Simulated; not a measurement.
A slab of composition Si4Cl (10 atoms a cell, 14.4 Å from the lowest to the highest atom), built from the crystal Si of space group 227, at the in-plane lattice given

Computed with HSE06, at the PBE geometry (plane waves to 420 eV, PAW).

Model: 10-atom slab, 6x6x1 mesh, Fermi-Dirac 0.025 eV, dipole correction, single point; on the structure that PBE left; no spin, no spin-orbit, no U.

End structure:

```
CELL_PARAMETERS angstrom
      3.83959     0.00000     0.00000
      1.91979     3.32518     0.00000
      0.00000     0.00000    32.50000
ATOMIC_POSITIONS crystal
  Si 0.33333 0.33333 0.30846
  Si 0.66667 0.66667 0.33250
  Si 0.66667 0.66667 0.40532
  Si 0.00000 0.00000 0.42993
  Si 0.00000 0.00000 0.50265
  Si 0.33333 0.33333 0.52726
  Si 0.33333 0.33333 0.60007
  Si 0.66667 0.66667 0.62412
  Cl 0.33333 0.33333 0.24461
  Cl 0.66667 0.66667 0.68796
```

```yaml
gap_of_the_slab_on_its_k_mesh: 1.48 eV
highest_filled_level_below_the_top_vacuum_level: 6.22 eV
cost: about 8 core-minutes (a rough figure)
```
